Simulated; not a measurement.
The parent structure is Mo in the bcc (W type) structure (space group Im-3m, No. 229; a = 3.161 Å).

(Cell as relaxed with PBE.)

Levels (PAW, earlier PAW set): PBE (420 eV, no SOC); PBEsol (420 eV, spin-orbit coupling left out).

Each level relaxes its own structure.

```json
[
 {"base": "volume per atom", "PBE": "15.79 Å³", "PBEsol": "15.33 Å³"},
 {"base": "lattice parameter a", "PBE": "3.161 Å", "PBEsol": "3.130 Å"},
 {"base": "band gap", "PBE": "zero", "PBEsol": "zero"}
]
```

Perturbation: Fe takes the place of Mo on all its sites, then cell and atoms are relaxed.

```
quantity                       PBE         PBEsol
-------------------  -------------  -------------
magnetic state       ferromagnetic  ferromagnetic
largest site moment        2.22 μB        2.12 μB
volume per atom           11.35 Å³       10.82 Å³
```

PBE's largest site moment lies 0.10 μB above PBEsol's; PBE's volume per atom lies 0.53 Å³ above PBEsol's (4.9 %); the two agree on the magnetic state. Neither level is exact; PBEsol is the comparison here, not a measurement.

Other magnetic orders, which the real material may have, were not ruled out. Stability against distortions was not tested. Spin-polarised in the final run: PBE Fe and PBEsol Fe; the other runs are not.
